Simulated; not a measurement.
The parent structure is BaTiO₃ (space group P4mm, No. 99; a = 3.985 Å, c = 4.204 Å). Axes: x, y, z lie along a, b, c of the conventional cell.

Structures relaxed with the program, PBE, PAW, cutoff 420 eV, no spin-orbit coupling, earlier PAW set.

Base:

Simulated powder pattern, Cu Kα1, λ = 1.54056 Å (kinematic, ideal powder, no thermal factors, no anomalous dispersion; the 10 strongest lines at most, above 2 %, up to 2θ = 90°):

```csv
2θ (°),I/Imax (%),hkl
22.29,17,(100)
30.89,100,(101)
31.73,46,(110)
38.43,37,(111)
42.99,18,(002)
45.48,32,(200)
54.41,19,(112)
56.00,36,(211)
64.37,19,(202)
88.73,11,(213)
```

After one change:

Simulated powder pattern, Cu Kα1, λ = 1.54056 Å (kinematic, ideal powder, no thermal factors, no anomalous dispersion; the 10 strongest lines at most, above 2 %, up to 2θ = 90°):

```csv
2θ (°),I/Imax (%)
21.58,10
22.78,18
31.58,100
32.43,46
39.29,37
43.97,18
46.53,32
55.69,19
57.32,36
65.94,20
```

Task: Which of these changes matches the shifts?
A) strain tensor (xx, yy, zz, yz, xz, xy) = (+0.12, −0.20, +0.56, −0.73, −0.37, +0.77) %
B) biaxial strain −0.56 %, plane normal [001], relaxed out of plane
C) isotropic strain −2.12 %
D) uniaxial strain ε_xx = +0.43 %

Result: C, isotropic strain −2.12 %. Its volume per atom is 12.52 Å³ against 13.35 Å³, and its space group is P4mm (No. 99).

No phonon test of stability was made. The final runs are not spin-polarised.
